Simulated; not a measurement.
Step 3 of a relaxation of a melt-quenched model of amorphous Si16La2O37 on rock-salt TiN (001). It is a model cell: composition and starting density were chosen by hand.

```yaml
crystal:
  lattice:
    - [9.00904, 0.00000, 0.00000]
    - [0.00000, 9.00904, 0.00000]
    - [0.00000, 0.00000, 18.31780]
  atoms:
    - { symbol: N, position: [0.00634, 0.98463, 0.03223] }
    - { symbol: N, position: [0.00761, 0.32284, 0.02880] }
    - { symbol: N, position: [0.01130, 0.65316, 0.02661] }
    - { symbol: N, position: [0.33806, 0.99007, 0.02288] }
    - { symbol: N, position: [0.33601, 0.32398, 0.02169] }
    - { symbol: N, position: [0.33817, 0.65623, 0.02349] }
    - { symbol: N, position: [0.67220, 0.99056, 0.00426] }
    - { symbol: N, position: [0.67200, 0.32255, 0.02350] }
    - { symbol: N, position: [0.67244, 0.65154, 0.02499] }
    - { symbol: N, position: [0.17271, 0.15669, 0.13800] }
    - { symbol: N, position: [0.17385, 0.49008, 0.13927] }
    - { symbol: N, position: [0.17408, 0.82370, 0.14060] }
    - { symbol: N, position: [0.50746, 0.15664, 0.13317] }
    - { symbol: N, position: [0.50616, 0.49036, 0.13698] }
    - { symbol: N, position: [0.50648, 0.82474, 0.13605] }
    - { symbol: N, position: [0.83812, 0.15659, 0.13722] }
    - { symbol: N, position: [0.83823, 0.48920, 0.13751] }
    - { symbol: N, position: [0.83793, 0.82423, 0.13820] }
    - { symbol: N, position: [0.00452, 0.99266, 0.25812] }
    - { symbol: N, position: [0.00465, 0.32640, 0.25772] }
    - { symbol: N, position: [0.00504, 0.65921, 0.25947] }
    - { symbol: N, position: [0.33841, 0.99292, 0.25740] }
    - { symbol: N, position: [0.33961, 0.32499, 0.25720] }
    - { symbol: N, position: [0.33973, 0.65887, 0.25641] }
    - { symbol: N, position: [0.67164, 0.99282, 0.25488] }
    - { symbol: N, position: [0.67235, 0.32568, 0.25450] }
    - { symbol: N, position: [0.67201, 0.65950, 0.25744] }
    - { symbol: N, position: [0.16860, 0.16087, 0.37503] }
    - { symbol: N, position: [0.17491, 0.49259, 0.36894] }
    - { symbol: N, position: [0.16938, 0.82723, 0.37026] }
    - { symbol: N, position: [0.50775, 0.15935, 0.36652] }
    - { symbol: N, position: [0.50766, 0.49258, 0.36865] }
    - { symbol: N, position: [0.50583, 0.83053, 0.36782] }
    - { symbol: N, position: [0.83647, 0.16113, 0.36764] }
    - { symbol: N, position: [0.83637, 0.49713, 0.37131] }
    - { symbol: N, position: [0.83700, 0.83073, 0.37130] }
    - { symbol: Ti, position: [0.17177, 0.15229, 0.01799] }
    - { symbol: Ti, position: [0.17190, 0.48907, 0.03248] }
    - { symbol: Ti, position: [0.17421, 0.82426, 0.03304] }
    - { symbol: Ti, position: [0.49724, 0.16875, 0.00575] }
    - { symbol: Ti, position: [0.50652, 0.49111, 0.02926] }
    - { symbol: Ti, position: [0.49633, 0.81728, 0.02574] }
    - { symbol: Ti, position: [0.84719, 0.16052, 0.02974] }
    - { symbol: Ti, position: [0.84039, 0.48547, 0.01541] }
    - { symbol: Ti, position: [0.85595, 0.80874, 0.02278] }
    - { symbol: Ti, position: [0.00540, 0.99053, 0.14336] }
    - { symbol: Ti, position: [0.00530, 0.32274, 0.14232] }
    - { symbol: Ti, position: [0.00255, 0.65543, 0.14395] }
    - { symbol: Ti, position: [0.34250, 0.99520, 0.14025] }
    - { symbol: Ti, position: [0.34060, 0.31838, 0.13995] }
    - { symbol: Ti, position: [0.34188, 0.65893, 0.14091] }
    - { symbol: Ti, position: [0.67072, 0.99143, 0.13632] }
    - { symbol: Ti, position: [0.67110, 0.32269, 0.13937] }
    - { symbol: Ti, position: [0.67488, 0.65777, 0.13908] }
    - { symbol: Ti, position: [0.17301, 0.16037, 0.25685] }
    - { symbol: Ti, position: [0.17197, 0.49087, 0.25425] }
    - { symbol: Ti, position: [0.17267, 0.82509, 0.25632] }
    - { symbol: Ti, position: [0.50552, 0.15695, 0.25339] }
    - { symbol: Ti, position: [0.50767, 0.49127, 0.25173] }
    - { symbol: Ti, position: [0.50820, 0.82861, 0.25251] }
    - { symbol: Ti, position: [0.83613, 0.15836, 0.25285] }
    - { symbol: Ti, position: [0.83843, 0.49518, 0.25615] }
    - { symbol: Ti, position: [0.83501, 0.82513, 0.25514] }
    - { symbol: Ti, position: [0.99393, 0.99870, 0.36576] }
    - { symbol: Ti, position: [0.00756, 0.32881, 0.37070] }
    - { symbol: Ti, position: [0.99941, 0.65563, 0.37049] }
    - { symbol: Ti, position: [0.34282, 0.00133, 0.37002] }
    - { symbol: Ti, position: [0.33843, 0.32411, 0.37206] }
    - { symbol: Ti, position: [0.35091, 0.64902, 0.36648] }
    - { symbol: Ti, position: [0.66827, 0.99772, 0.38240] }
    - { symbol: Ti, position: [0.67165, 0.32807, 0.36498] }
    - { symbol: Ti, position: [0.67376, 0.66775, 0.37700] }
    - { symbol: Si, position: [0.08265, 0.98688, 0.74059] }
    - { symbol: Si, position: [0.52052, 0.69478, 0.83685] }
    - { symbol: Si, position: [0.69970, 0.92529, 0.91454] }
    - { symbol: Si, position: [0.47016, 0.77137, 0.66985] }
    - { symbol: Si, position: [0.25500, 0.52487, 0.65607] }
    - { symbol: Si, position: [0.56590, 0.07731, 0.66101] }
    - { symbol: Si, position: [0.64237, 0.60741, 0.56110] }
    - { symbol: Si, position: [0.83873, 0.37068, 0.52630] }
    - { symbol: Si, position: [0.03216, 0.64752, 0.76386] }
    - { symbol: Si, position: [0.28573, 0.48397, 0.81509] }
    - { symbol: Si, position: [0.61284, 0.17786, 0.82744] }
    - { symbol: Si, position: [0.78682, 0.06705, 0.55053] }
    - { symbol: Si, position: [0.22462, 0.78599, 0.46286] }
    - { symbol: Si, position: [0.14960, 0.15695, 0.83526] }
    - { symbol: Si, position: [0.78680, 0.48202, 0.83450] }
    - { symbol: Si, position: [0.51236, 0.32029, 0.53323] }
    - { symbol: La, position: [0.16012, 0.16756, 0.54797] }
    - { symbol: La, position: [0.95619, 0.78056, 0.59847] }
    - { symbol: O, position: [0.86339, 0.46921, 0.91297] }
    - { symbol: O, position: [0.99207, 0.82529, 0.75853] }
    - { symbol: O, position: [0.67392, 0.33879, 0.48461] }
    - { symbol: O, position: [0.34258, 0.47536, 0.73087] }
    - { symbol: O, position: [0.68072, 0.62585, 0.82659] }
    - { symbol: O, position: [0.23481, 0.01426, 0.79166] }
    - { symbol: O, position: [0.37127, 0.28551, 0.48314] }
    - { symbol: O, position: [0.06561, 0.71124, 0.49340] }
    - { symbol: O, position: [0.53791, 0.82915, 0.89808] }
    - { symbol: O, position: [0.44616, 0.94415, 0.64816] }
    - { symbol: O, position: [0.52102, 0.20926, 0.60389] }
    - { symbol: O, position: [0.00411, 0.13768, 0.77787] }
    - { symbol: O, position: [0.27124, 0.95666, 0.48710] }
    - { symbol: O, position: [0.41695, 0.55594, 0.86623] }
    - { symbol: O, position: [0.84101, 0.23186, 0.58321] }
    - { symbol: O, position: [0.46341, 0.76098, 0.75885] }
    - { symbol: O, position: [0.69864, 0.33305, 0.81143] }
    - { symbol: O, position: [0.63113, 0.71062, 0.63571] }
    - { symbol: O, position: [0.21683, 0.38739, 0.60618] }
    - { symbol: O, position: [0.90289, 0.52488, 0.76870] }
    - { symbol: O, position: [0.98994, 0.35043, 0.48172] }
    - { symbol: O, position: [0.81094, 0.52572, 0.57293] }
    - { symbol: O, position: [0.11443, 0.12331, 0.91869] }
    - { symbol: O, position: [0.50033, 0.18585, 0.89717] }
    - { symbol: O, position: [0.72721, 0.00427, 0.63202] }
    - { symbol: O, position: [0.55206, 0.13178, 0.74497] }
    - { symbol: O, position: [0.09720, 0.98615, 0.65276] }
    - { symbol: O, position: [0.33876, 0.67912, 0.62915] }
    - { symbol: O, position: [0.66095, 0.69334, 0.48602] }
    - { symbol: O, position: [0.94273, 0.99102, 0.52468] }
    - { symbol: O, position: [0.15766, 0.61258, 0.82455] }
    - { symbol: O, position: [0.72892, 0.04540, 0.85019] }
    - { symbol: O, position: [0.22528, 0.32200, 0.83522] }
    - { symbol: O, position: [0.09566, 0.60929, 0.68088] }
    - { symbol: O, position: [0.84258, 0.81886, 0.91846] }
    - { symbol: O, position: [0.66543, 0.03871, 0.48767] }
    - { symbol: O, position: [0.51168, 0.48524, 0.56935] }
```

These are PBE, scalar-relativistic without spin-orbit coupling (plane waves to 420 eV, PAW) values and carry that method's errors. Sampling: a 2×2×1 Γ-centred mesh; Fermi-Dirac width 0.1 eV; no spin polarisation.

**Question.** What forces act on the atoms?

**Answer.** 
```json
[
 {"atom": "N1", "Fx": "-0.03", "Fy": "0.06", "Fz": "-0.12"},
 {"atom": "N2", "Fx": "-0.07", "Fy": "-0.04", "Fz": "-0.03"},
 {"atom": "N3", "Fx": "0.02", "Fy": "0.02", "Fz": "0.01"},
 {"atom": "N4", "Fx": "0.04", "Fy": "0.01", "Fz": "-0.01"},
 {"atom": "N5", "Fx": "0.03", "Fy": "-0.01", "Fz": "-0.05"},
 {"atom": "N6", "Fx": "-0.03", "Fy": "0.00", "Fz": "-0.05"},
 {"atom": "N7", "Fx": "0.03", "Fy": "0.04", "Fz": "0.08"},
 {"atom": "N8", "Fx": "0.05", "Fy": "-0.01", "Fz": "-0.08"},
 {"atom": "N9", "Fx": "0.01", "Fy": "-0.03", "Fz": "0.07"},
 {"atom": "N10", "Fx": "0.00", "Fy": "0.02", "Fz": "0.04"},
 {"atom": "N11", "Fx": "-0.03", "Fy": "-0.01", "Fz": "0.01"},
 {"atom": "N12", "Fx": "-0.02", "Fy": "0.01", "Fz": "-0.12"},
 {"atom": "N13", "Fx": "-0.01", "Fy": "0.01", "Fz": "-0.03"},
 {"atom": "N14", "Fx": "0.01", "Fy": "-0.01", "Fz": "0.04"},
 {"atom": "N15", "Fx": "0.00", "Fy": "-0.02", "Fz": "0.05"},
 {"atom": "N16", "Fx": "0.03", "Fy": "0.01", "Fz": "-0.02"},
 {"atom": "N17", "Fx": "0.05", "Fy": "0.03", "Fz": "0.03"},
 {"atom": "N18", "Fx": "0.03", "Fy": "-0.01", "Fz": "0.03"},
 {"atom": "N19", "Fx": "-0.02", "Fy": "0.02", "Fz": "0.05"},
 {"atom": "N20", "Fx": "0.01", "Fy": "-0.01", "Fz": "-0.02"},
 {"atom": "N21", "Fx": "-0.01", "Fy": "0.01", "Fz": "0.07"},
 {"atom": "N22", "Fx": "0.00", "Fy": "-0.02", "Fz": "0.03"},
 {"atom": "N23", "Fx": "0.00", "Fy": "-0.01", "Fz": "-0.02"},
 {"atom": "N24", "Fx": "-0.01", "Fy": "0.02", "Fz": "-0.01"},
 {"atom": "N25", "Fx": "0.00", "Fy": "-0.01", "Fz": "-0.07"},
 {"atom": "N26", "Fx": "-0.01", "Fy": "0.00", "Fz": "-0.04"},
 {"atom": "N27", "Fx": "0.02", "Fy": "-0.01", "Fz": "0.02"},
 {"atom": "N28", "Fx": "-0.03", "Fy": "0.01", "Fz": "-0.04"},
 {"atom": "N29", "Fx": "0.08", "Fy": "0.00", "Fz": "0.10"},
 {"atom": "N30", "Fx": "-0.22", "Fy": "0.14", "Fz": "-0.71"},
 {"atom": "N31", "Fx": "-0.06", "Fy": "-0.07", "Fz": "-0.04"},
 {"atom": "N32", "Fx": "-0.09", "Fy": "0.07", "Fz": "0.07"},
 {"atom": "N33", "Fx": "0.02", "Fy": "-0.05", "Fz": "0.07"},
 {"atom": "N34", "Fx": "0.05", "Fy": "-0.03", "Fz": "0.06"},
 {"atom": "N35", "Fx": "0.00", "Fy": "-0.03", "Fz": "0.00"},
 {"atom": "N36", "Fx": "-0.02", "Fy": "-0.01", "Fz": "0.02"},
 {"atom": "Ti37", "Fx": "-0.18", "Fy": "-0.12", "Fz": "-0.19"},
 {"atom": "Ti38", "Fx": "0.04", "Fy": "0.04", "Fz": "0.01"},
 {"atom": "Ti39", "Fx": "-0.01", "Fy": "-0.03", "Fz": "-0.02"},
 {"atom": "Ti40", "Fx": "0.02", "Fy": "0.01", "Fz": "-0.21"},
 {"atom": "Ti41", "Fx": "-0.04", "Fy": "-0.04", "Fz": "0.01"},
 {"atom": "Ti42", "Fx": "-0.05", "Fy": "0.04", "Fz": "0.02"},
 {"atom": "Ti43", "Fx": "-0.08", "Fy": "0.00", "Fz": "0.07"},
 {"atom": "Ti44", "Fx": "-0.06", "Fy": "-0.03", "Fz": "-0.16"},
 {"atom": "Ti45", "Fx": "0.06", "Fy": "0.00", "Fz": "-0.01"},
 {"atom": "Ti46", "Fx": "0.02", "Fy": "-0.01", "Fz": "0.15"},
 {"atom": "Ti47", "Fx": "-0.01", "Fy": "-0.04", "Fz": "0.02"},
 {"atom": "Ti48", "Fx": "-0.11", "Fy": "-0.01", "Fz": "0.09"},
 {"atom": "Ti49", "Fx": "0.02", "Fy": "0.08", "Fz": "0.10"},
 {"atom": "Ti50", "Fx": "-0.02", "Fy": "-0.12", "Fz": "0.11"},
 {"atom": "Ti51", "Fx": "0.05", "Fy": "0.07", "Fz": "-0.01"},
 {"atom": "Ti52", "Fx": "-0.05", "Fy": "-0.04", "Fz": "0.15"},
 {"atom": "Ti53", "Fx": "-0.03", "Fy": "0.03", "Fz": "0.14"},
 {"atom": "Ti54", "Fx": "0.02", "Fy": "0.02", "Fz": "0.02"},
 {"atom": "Ti55", "Fx": "0.00", "Fy": "0.08", "Fz": "-0.10"},
 {"atom": "Ti56", "Fx": "0.05", "Fy": "-0.04", "Fz": "-0.13"},
 {"atom": "Ti57", "Fx": "0.07", "Fy": "-0.10", "Fz": "0.03"},
 {"atom": "Ti58", "Fx": "0.00", "Fy": "0.01", "Fz": "-0.09"},
 {"atom": "Ti59", "Fx": "-0.06", "Fy": "0.05", "Fz": "-0.11"},
 {"atom": "Ti60", "Fx": "0.00", "Fy": "-0.02", "Fz": "-0.03"},
 {"atom": "Ti61", "Fx": "0.04", "Fy": "0.03", "Fz": "-0.11"},
 {"atom": "Ti62", "Fx": "0.04", "Fy": "-0.01", "Fz": "-0.10"},
 {"atom": "Ti63", "Fx": "-0.01", "Fy": "-0.02", "Fz": "-0.10"},
 {"atom": "Ti64", "Fx": "0.11", "Fy": "-0.07", "Fz": "0.03"},
 {"atom": "Ti65", "Fx": "0.04", "Fy": "0.04", "Fz": "0.03"},
 {"atom": "Ti66", "Fx": "0.08", "Fy": "0.10", "Fz": "-0.11"},
 {"atom": "Ti67", "Fx": "-0.07", "Fy": "0.03", "Fz": "-0.02"},
 {"atom": "Ti68", "Fx": "-0.02", "Fy": "-0.03", "Fz": "-0.02"},
 {"atom": "Ti69", "Fx": "0.12", "Fy": "-0.15", "Fz": "-0.18"},
 {"atom": "Ti70", "Fx": "-0.02", "Fy": "0.01", "Fz": "0.22"},
 {"atom": "Ti71", "Fx": "0.07", "Fy": "0.03", "Fz": "-0.01"},
 {"atom": "Ti72", "Fx": "-0.03", "Fy": "0.13", "Fz": "0.23"},
 {"atom": "Si73", "Fx": "-0.10", "Fy": "0.11", "Fz": "0.03"},
 {"atom": "Si74", "Fx": "-0.04", "Fy": "0.08", "Fz": "-0.05"},
 {"atom": "Si75", "Fx": "-0.17", "Fy": "0.01", "Fz": "-0.18"},
 {"atom": "Si76", "Fx": "0.06", "Fy": "0.00", "Fz": "0.00"},
 {"atom": "Si77", "Fx": "-0.01", "Fy": "-0.18", "Fz": "0.00"},
 {"atom": "Si78", "Fx": "0.08", "Fy": "0.00", "Fz": "0.02"},
 {"atom": "Si79", "Fx": "0.08", "Fy": "0.04", "Fz": "-0.07"},
 {"atom": "Si80", "Fx": "-0.04", "Fy": "0.16", "Fz": "0.18"},
 {"atom": "Si81", "Fx": "-0.01", "Fy": "0.03", "Fz": "-0.02"},
 {"atom": "Si82", "Fx": "0.01", "Fy": "0.03", "Fz": "-0.05"},
 {"atom": "Si83", "Fx": "-0.03", "Fy": "0.03", "Fz": "-0.01"},
 {"atom": "Si84", "Fx": "0.08", "Fy": "-0.05", "Fz": "0.11"},
 {"atom": "Si85", "Fx": "-0.04", "Fy": "-0.10", "Fz": "0.64"},
 {"atom": "Si86", "Fx": "-0.07", "Fy": "-0.19", "Fz": "0.08"},
 {"atom": "Si87", "Fx": "0.02", "Fy": "-0.06", "Fz": "-0.10"},
 {"atom": "Si88", "Fx": "0.00", "Fy": "0.05", "Fz": "0.03"},
 {"atom": "La89", "Fx": "-0.02", "Fy": "-0.13", "Fz": "0.00"},
 {"atom": "La90", "Fx": "-0.05", "Fy": "0.06", "Fz": "-0.11"},
 {"atom": "O91", "Fx": "-0.11", "Fy": "0.03", "Fz": "0.14"},
 {"atom": "O92", "Fx": "0.09", "Fy": "-0.03", "Fz": "-0.07"},
 {"atom": "O93", "Fx": "-0.05", "Fy": "-0.10", "Fz": "-0.05"},
 {"atom": "O94", "Fx": "-0.03", "Fy": "0.00", "Fz": "0.00"},
 {"atom": "O95", "Fx": "0.06", "Fy": "0.08", "Fz": "-0.08"},
 {"atom": "O96", "Fx": "-0.04", "Fy": "0.04", "Fz": "0.03"},
 {"atom": "O97", "Fx": "0.11", "Fy": "0.08", "Fz": "-0.05"},
 {"atom": "O98", "Fx": "0.10", "Fy": "0.08", "Fz": "0.15"},
 {"atom": "O99", "Fx": "-0.01", "Fy": "-0.01", "Fz": "0.11"},
 {"atom": "O100", "Fx": "-0.04", "Fy": "-0.01", "Fz": "0.06"},
 {"atom": "O101", "Fx": "-0.06", "Fy": "-0.08", "Fz": "-0.09"},
 {"atom": "O102", "Fx": "0.07", "Fy": "-0.04", "Fz": "-0.04"},
 {"atom": "O103", "Fx": "0.08", "Fy": "0.03", "Fz": "0.10"},
 {"atom": "O104", "Fx": "-0.04", "Fy": "-0.08", "Fz": "0.11"},
 {"atom": "O105", "Fx": "0.02", "Fy": "-0.01", "Fz": "-0.05"},
 {"atom": "O106", "Fx": "0.12", "Fy": "-0.05", "Fz": "-0.01"},
 {"atom": "O107", "Fx": "-0.07", "Fy": "0.01", "Fz": "0.06"},
 {"atom": "O108", "Fx": "-0.12", "Fy": "0.04", "Fz": "-0.02"},
 {"atom": "O109", "Fx": "-0.02", "Fy": "0.09", "Fz": "0.07"},
 {"atom": "O110", "Fx": "0.06", "Fy": "0.02", "Fz": "0.16"},
 {"atom": "O111", "Fx": "0.04", "Fy": "-0.04", "Fz": "-0.09"},
 {"atom": "O112", "Fx": "0.08", "Fy": "-0.07", "Fz": "-0.04"},
 {"atom": "O113", "Fx": "0.28", "Fy": "0.12", "Fz": "0.15"},
 {"atom": "O114", "Fx": "0.00", "Fy": "-0.03", "Fz": "0.16"},
 {"atom": "O115", "Fx": "-0.11", "Fy": "0.03", "Fz": "-0.01"},
 {"atom": "O116", "Fx": "0.15", "Fy": "-0.01", "Fz": "-0.04"},
 {"atom": "O117", "Fx": "0.03", "Fy": "-0.05", "Fz": "0.08"},
 {"atom": "O118", "Fx": "0.00", "Fy": "0.09", "Fz": "-0.06"},
 {"atom": "O119", "Fx": "-0.03", "Fy": "-0.10", "Fz": "-0.10"},
 {"atom": "O120", "Fx": "-0.12", "Fy": "0.04", "Fz": "-0.03"},
 {"atom": "O121", "Fx": "-0.04", "Fy": "0.03", "Fz": "0.02"},
 {"atom": "O122", "Fx": "0.09", "Fy": "-0.03", "Fz": "-0.04"},
 {"atom": "O123", "Fx": "0.06", "Fy": "0.03", "Fz": "-0.04"},
 {"atom": "O124", "Fx": "-0.05", "Fy": "0.02", "Fz": "-0.05"},
 {"atom": "O125", "Fx": "0.00", "Fy": "0.02", "Fz": "0.11"},
 {"atom": "O126", "Fx": "0.05", "Fy": "-0.07", "Fz": "-0.19"},
 {"atom": "O127", "Fx": "-0.07", "Fy": "0.03", "Fz": "0.05"}
]
```
(forces in eV/Å)
